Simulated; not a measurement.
A periodic model of liquid or glassy (it is in mid-quench) C$_{60}$H$_{16}$: The frame is taken from the quench, at a set temperature of 2537 K (mean kinetic temperature of the ramp that ends there 2676 K), run with the CHGNet potential and a short-range wall. The volume is set by the preparation, not predicted. It is a model cell: composition and starting density were chosen by hand, and all elements were melted together. Levels lie close to the Fermi energy in this frame, and no moments were tried. The stretch lasted under a few ps.

```
C15H4
1.0
    8.68282     0.00000     0.00000
    0.00000     8.68282     0.00000
    0.00000     0.00000     8.68282
C H
60 16
Direct
  0.96476   0.77932   0.14869
  0.67054   0.47501   0.03039
  0.74502   0.34506   0.97266
  0.64668   0.06101   0.09838
  0.65337   0.03146   0.41685
  0.89183   0.64438   0.09609
  0.72834   0.46089   0.49135
  0.32420   0.48246   0.60686
  0.07138   0.65292   0.65842
  0.66230   0.14985   0.53606
  0.81458   0.06204   0.18568
  0.68709   0.89057   0.88399
  0.61438   0.73722   0.09975
  0.95259   0.39971   0.44662
  0.42062   0.90865   0.56124
  0.96034   0.48225   0.08599
  0.17800   0.02095   0.84049
  0.39222   0.04071   0.65351
  0.53303   0.92303   0.43345
  0.14402   0.32617   0.81806
  0.92061   0.06656   0.08157
  0.13039   0.68456   0.42643
  0.12581   0.18378   0.36752
  0.33396   0.05169   0.79002
  0.27063   0.16531   0.28277
  0.97547   0.90551   0.04640
  0.58975   0.53455   0.48683
  0.21596   0.63308   0.57190
  0.45994   0.44900   0.49944
  0.72653   0.62574   0.07352
  0.25289   0.66838   0.31904
  0.09543   0.17491   0.90680
  0.82085   0.29856   0.68458
  0.89526   0.35264   0.02876
  0.78210   0.01300   0.34100
  0.12393   0.45918   0.12447
  0.10102   0.72487   0.78928
  0.53527   0.15475   0.16502
  0.98902   0.78708   0.33188
  0.87321   0.87912   0.39473
  0.22473   0.55370   0.18374
  0.49389   0.48049   0.99982
  0.02324   0.28831   0.38028
  0.36852   0.76439   0.28043
  0.38288   0.54684   0.09186
  0.70683   0.32224   0.80124
  0.61725   0.92250   0.02910
  0.74509   0.29410   0.52889
  0.45825   0.39332   0.83715
  0.10555   0.86920   0.90127
  0.52222   0.15647   0.64875
  0.46044   0.68118   0.14775
  0.55513   0.26326   0.77759
  0.87977   0.51582   0.49628
  0.97110   0.19449   0.00361
  0.44326   0.90839   0.29877
  0.82242   0.77299   0.52529
  0.90660   0.65364   0.59467
  0.30896   0.37264   0.75631
  0.39717   0.07094   0.23714
  0.27836   0.69431   0.64916
  0.94889   0.29486   0.69849
  0.84445   0.86986   0.63798
  0.72000   0.97709   0.81084
  0.46265   0.24505   0.10204
  0.43900   0.78131   0.62715
  0.60020   0.64960   0.52804
  0.18230   0.38474   0.05231
  0.37936   0.43009   0.39804
  0.05827   0.41658   0.78007
  0.28827   0.26159   0.21920
  0.64686   0.75982   0.83361
  0.10713   0.63359   0.90665
  0.69510   0.75649   0.51707
  0.56752   0.25693   0.22668
  0.42663   0.09083   0.88617
```

The numbers are results of PBE-D3(BJ), scalar-relativistic without spin-orbit coupling (plane waves to 420 eV, PAW), not measurements. Sampling: one k-point at (1/4, 1/4, 1/4); Fermi-Dirac width 0.1 eV; no spin polarisation. One k-point is coarse where levels lie close to the Fermi energy, as here: forces can move by some tenths of an eV/Å on a denser mesh.

Q: What static pressure (without the ions' kinetic part) does the frame have on this sampling and cutoff?

A: -1.60 GPa

Q: Which atoms bear the largest forces, and how large is the r.m.s. force component?

A: C37 (11.36 eV/Å along [0.05, 0.27, 0.96]), C35 (9.94 eV/Å along [0.73, -0.36, -0.58]), C11 (9.65 eV/Å along [-0.88, 0.04, 0.48]), C5 (8.96 eV/Å along [-0.52, 0.33, 0.78]), C57 (8.24 eV/Å along [-0.13, 0.76, 0.63]), C21 (8.13 eV/Å along [0.75, -0.51, -0.42]), C47 (7.04 eV/Å along [0.42, -0.77, -0.47]), C28 (7.02 eV/Å along [-0.61, -0.78, -0.12]). The r.m.s. component is 2.73 eV/Å.
